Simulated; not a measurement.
Output of an unnamed-code run (abridged):

```
WARN dft: RAYON_NUM_THREADS=1 ignored (pool sized by the plan → 1); use --threads N
basis.fft_grid_basis auto: the FFT boxes are laid along the combinations [[1, 0, -1], [0, 1, -1], [0, 0, 1]] of the cell's own vectors, 3.239, 3.239 and 6.016 …
Pseudopotentials: kind: paw
Pseudopotential: Sc, paw, valence charge 11
Pseudopotential: Cu, paw, valence charge 19
Pseudopotential: O, paw, valence charge 6
Crystal: 4 atoms, lattice volume = 51.962 Å³
Basis set: ecut = 420 eV, 1045 PW (Γ), FFT grids on a1−a3, a2−a3, a3, exchange–correlation on 48×48×90 points (8 copies of the dense FFT grid, shifted against one another)
Bands: 26, of which v1, the nominal top of the filled ones, is band 21 counted from 1 (20 counted from 0)
Symmetry: 6 space group operations
Space group: R3m (ITA 160), of the structure as read, at distance tolerance 3.7e-5 Å
k-points: 85 of 729 (time reversal used)
PAW frozen core: Sc, regenerated for the run's functional, and the local potential with it
PAW frozen core: Cu, regenerated for the run's functional, and the local potential with it
PAW frozen core: O, regenerated for the run's functional, and the local potential with it
Initial density: superposition of atomic densities (neutral atoms: chi_scale 0, normalization atom), corrected by the library's trained network
Initial wavefunctions: pseudopotential atomic-orbital guess
Eigensolver: davidson
Functional: x = pbesol(κ = 0.804, μ = 0.12345679012345678), c = pbesol(β = 0.046)
SCF iter   1: F=—  HF=-9826.343178 eV  |F-HF|=—  |Δ(HF+E_count)|=         —  Δρ=1.69e-2  dr2=1.12e-1  ethr=1.77e-3  ⟨swp⟩=5.2  Hψ=8003  notcnv=0
all-band conjugate gradients solve this SCF's bands
preconditioner: auto → none
SCF iter   2: F=—  HF=-9826.344861 eV  |F-HF|=—  |Δ(HF+E_count)|=   1.68e-3  Δρ=1.78e-2  dr2=1.24e-1  ethr=2.68e-4  ⟨swp⟩=2.0  Hψ=4338  notcnv=0  defer=85
SCF iter   3: F=—  HF=-9826.317474 eV  |F-HF|=—  |Δ(HF+E_count)|=   2.74e-2  Δρ=3.88e-3  dr2=5.33e-3  ethr=2.68e-4  ⟨swp⟩=2.0  Hψ=3362  notcnv=0  defer=85
SCF iter   4: F=—  HF=-9826.316635 eV  |F-HF|=—  |Δ(HF+E_count)|=   8.38e-4  Δρ=9.51e-4  dr2=3.10e-4  ethr=1.27e-5  ⟨swp⟩=2.0  Hψ=3576  notcnv=0  defer=85
SCF iter   5: F=—  HF=-9826.316613 eV  |F-HF|=—  |Δ(HF+E_count)|=   2.29e-5  Δρ=4.12e-4  dr2=3.62e-5  ethr=7.38e-7  ⟨swp⟩=2.0  Hψ=4002  notcnv=0  defer=85
SCF iter   6: F=—  HF=-9826.316608 eV  |F-HF|=—  |Δ(HF+E_count)|=   5.03e-6  Δρ=1.50e-4  dr2=4.51e-6  ethr=8.61e-8  ⟨swp⟩=3.0  Hψ=3791  notcnv=0  defer=85
SCF iter   7: F=—  HF=-9826.316610 eV  |F-HF|=—  |Δ(HF+E_count)|=   2.43e-6  Δρ=8.48e-5  dr2=3.68e-6  ethr=1.07e-8  ⟨swp⟩=2.0  Hψ=3230  notcnv=0  defer=85
SCF iter   8: F=-9826.316609 eV  HF=-9826.316609 eV  |F-HF|=2.14e-9  |Δ(HF+E_count)|=   6.12e-7  Δρ=1.19e-5  dr2=3.36e-8  ethr=2.38e-10  ⟨swp⟩=6.3  Hψ=10148  notcnv=0
SCF 1 converged in 8 iterations: F = -9826.316609 eV  dr2 = 3.36e-8
SCF converged after 8 iterations
Free energy (F): -9826.316609 eV
Harris-Foulkes:  -9826.316609 eV  (|F-HF|=2.14e-9)
Internal energy: -9826.316609 eV  (E = F + TS)
E sigma→0 (E₀):  -9826.316609 eV
Fermi energy:    10.174444 eV
--- Per-component energies (eV) ---
  E_band       = -642.206153
  E_kinetic    = 910.747215
  E_local      = -6644.672055  (includes V_loc(G=0)·N_el)
  E_nonlocal   = 573.103901
  E_hartree    = 2795.225714
  E_xc         = -337.691766
  E_vxc        = -430.443476  (∫ρ·V_xc dr)
  E_paw        = -2865.527852  (= ΣΔE_a)
  E_vpaw       = -641.393496  (= ΣTr[D̂ρ^β])
  E_aug_tail   = 0.005161  (compensation charges beyond the density's cutoff)
  E_ewald      = -4257.912729
  E_core_change = 0.405803  (= ΣΔE_core)
  E_smearing   = -0.000000  (= −TS)
  E_closure    = 0.000000  (closes the sum)
  Σ components = -9826.316609   (vs F -9826.316609, Δ=0.00e0)
--- Forces (eV/Å), atoms counted from 1 ---
  atom   1  Sc     0.00000000     0.00000000    -0.66315269
  atom   2  Cu     0.00000000    -0.00000000     0.17360285
  atom   3  O      0.00000000    -0.00000000     0.17103178
  atom   4  O      0.00000000     0.00000000     0.31852505
  max |Σ_I F_I| component: 6.99e-6 eV/Å
--- Stress (GPa, compression-positive) ---
       -4.384518       0.000000      -0.000000
        0.000000      -4.384518       0.000000
       -0.000000       0.000000      -6.943961
  P = ⅓ Tr σ = -5.2377 GPa (-52.377 kbar)
  The stress holds the Pulay correction. Without it, at fixed plane waves, as pw.x and ABINIT print it: P = -5.7428 GPa
--- Band table (eV; the first three rows and the last of 85) ---
  k-point 0: bands = ["-101.8063", "-59.5485", "-59.2509", "-59.2509", "-39.5027", "-18.3764", "-18.0386", "-18.0386", "-9.4581", "-8.1524", "2.5113", "4.6741", "4.6741", "5.9504", "6.2758", "7.0083", "7.0083", "7.8097", "7.8097", "8.1851", [...]
  k-point 1: bands = ["-101.8063", "-59.5485", "-59.2513", "-59.2510", "-39.4959", "-18.3586", "-18.1122", "-18.0506", "-9.3453", "-8.2013", "2.6510", "4.4727", "4.7436", "6.0489", "6.1726", "6.8512", "6.9756", "7.7932", "7.8616", "8.2098", [...]
  k-point 2: bands = ["-101.8062", "-59.5484", "-59.2524", "-59.2513", "-39.4786", "-18.3273", "-18.2778", "-18.0808", "-9.0740", "-8.3135", "3.0147", "4.2049", "4.9218", "5.4263", "6.2747", "6.5002", "7.1805", "7.8099", "7.9842", "8.3117", [...]
  k-point 84: bands = ["-101.8063", "-59.5485", "-59.2513", "-59.2510", "-39.4958", "-18.3606", "-18.1120", "-18.0506", "-9.1837", "-8.4064", "3.7458", "4.0155", "4.9681", "5.2661", "6.0036", "6.2017", "6.5551", "7.7898", "7.8607", "8.7159", [...]
```

The structure:

```
CELL_PARAMETERS angstrom
      1.61966     0.93511     5.71802
     -1.61966     0.93511     5.71802
      0.00000    -1.87023     5.71802
ATOMIC_POSITIONS crystal
  Sc 0.50292 0.50292 0.50292
  Cu 0.00000 0.00000 0.00000
  O  0.89317 0.89317 0.89317
  O  0.10683 0.10683 0.10683
```

Question: Write an input that gives this output.

Answer: Other spellings and defaults could give the same log, and not every line can be read from it. The input that was run (DFT, PBEsol, plane waves, default PAW files made with PBE):

Unnamed-code input:
```yaml
crystal:
  lattice:
    - [1.619663, 0.935113, 5.718025]
    - [-1.619663, 0.935113, 5.718025]
    - [0.000000, -1.870226, 5.718025]
  atoms:
    - { symbol: Sc, position_ang: [0.000000, 0.000000, 8.627042] }
    - { symbol: Cu, position_ang: [0.000000, 0.000000, 0.000000] }
    - { symbol: O, position_ang: [0.000000, 0.000000, 15.321437] }
    - { symbol: O, position_ang: [0.000000, 0.000000, 1.832638] }
basis:
  ecutwfc: 420.0 eV
kpoints:
  mp_grid: { grid: [9, 9, 9] }
hamiltonian:
  xc: pbesol
  pseudopotentials: { kind: paw }
scf:
  occupations: { method: fermi_dirac, width: 0.01 eV }
output:
  forces: true
  eigenvalues: true
  stress: true
```

The starting cell comes from a database of computed structures (which also holds hypothetical and non-ambient phases and stackings), without a prior relaxation at this level. Its lattice was rescaled by up to half a per cent. One atom was moved a little off its site on purpose. With a pressure of about -5 GPa the cell is away from its equilibrium volume at this level. The unnamed code's pressure includes its estimate of the finite-basis (Pulay) stress. Without the estimate this run gives -5.74 GPa. Another mesh or the band path of this cell gives a smaller gap, so this value is not converged in the mesh.

The unnamed code is a program for electronic structure.
